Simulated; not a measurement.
The parent structure is PbS in the rock salt structure (space group Fm-3m, No. 225; a = 5.9742 Å).

Structures relaxed with Kohn–Sham DFT with the r2SCAN functional, run with PAW and 500 eV plane waves, spin-orbit coupling left out.

Base:

Simulated powder pattern, Cu Kα1, λ = 1.54056 Å (kinematic, ideal powder, no thermal factors, no anomalous dispersion; the 8 strongest lines at most, above 2 %, up to 2θ = 90°):

```
2θ (°)  I/Imax (%)    hkl
------  ----------  -----
25.81           97  (111)
29.89          100  (200)
42.78           76  (220)
50.63           51  (311)
53.06           27  (222)
68.39           22  (331)
70.42           35  (420)
78.34           27  (422)
```

Perturbation: every lattice vector is shortened by 3.44 %; the atoms relax in the strained cell.

### Question
Predict the new powder pattern.

### Answer

Simulated powder pattern, Cu Kα1, λ = 1.54056 Å (kinematic, ideal powder, no thermal factors, no anomalous dispersion; the 8 strongest lines at most, above 2 %, up to 2θ = 90°):

| 2θ (°) | I/Imax (%) | hkl |
|---|---|---|
| 26.74 | 97 | (111) |
| 30.98 | 100 | (200) |
| 44.38 | 75 | (220) |
| 52.57 | 50 | (311) |
| 55.10 | 27 | (222) |
| 71.19 | 21 | (331) |
| 73.33 | 35 | (420) |
| 81.71 | 27 | (422) |

The indices refer to the base's conventional cell; one index is shown for lines that coincide.

Stability against distortions was not tested.
